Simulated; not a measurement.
Some atoms of an NVE trajectory of InN (zinc blende; a metastable form), cell In32N32, started from the crystal, above the temperature where the real material decomposes or loses its volatile element at ambient pressure [in the run: it stayed crystalline; mean temperature 945 K (target 920 K); density 6.48 g/cm³, volume +7 % from the start crystal's]; time step 1.5 fs, velocity Verlet. Calculation: PBE (plane waves, PAW). On the run's last frame a denser k-mesh moved the forces by 0.053 eV/Å rms, the static pressure by -0.50 GPa and the free energy by -18 meV/atom, which is about how far such values are converged.

| atom | mass (u) | x y z (Å) | v (Å/fs) | F (eV/Å) |
|---|---|---|---|---|
| In16 | 114.818 | 2.48857 2.76103 4.88470 | -0.000282 0.003099 0.002238 | 2.0124 0.0098 0.3708 |
| N36 | 14.007 | 8.87277 4.10570 3.39047 | 0.003458 -0.006682 0.011712 | 0.2428 -1.0462 0.8783 |
| In40 | 114.818 | 7.67012 2.80695 -0.28668 | -0.000353 0.000147 0.003450 | 0.3825 0.8956 0.3289 |
| N57 | 14.007 | 6.34399 6.50166 8.81240 | 0.000830 -0.003459 -0.002600 | 1.5075 2.0428 -1.1227 |

Task: Give their positions one step later.

Result: x' = x + vΔt + FΔt²/(2m), with 1 eV/(Å·u) = 0.0096485 Å/fs².
| atom | x' y' z' (Å) |
|---|---|
| In16 | 2.48834 2.76568 4.88810 |
| N36 | 8.87815 4.09486 3.40872 |
| In40 | 7.66963 2.80725 -0.28147 |
| N57 | 6.34640 6.49805 8.80763 |
